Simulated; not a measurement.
Start from TiN in the rock salt structure (space group Fm-3m, No. 225; a = 4.2474 Å; relaxed with 0.1 eV smearing). Axes: x, y, z lie along the cube axes.

The values are results of PBE, PAW, 420 eV (without spin-orbit coupling), earlier PAW set, not measurements.

Before the change:

```
Item        Value
--------  -------
Pressure  0.0 GPa
```

One thing is altered: uniaxial strain ε_xx = −0.34 %, all other strain components held at zero; the atoms relax in the strained cell.

Question: Estimate the effect on the pressure.

Answer: The pressure (mean of the normal stresses, compression positive) goes from zero to 1.0 GPa.

Question: Predict the new energy relative to the base.

Answer: The energy is nearly the same.

Stability against distortions was not tested. The final runs are not spin-polarised. An odd electron count without spin: TiN.
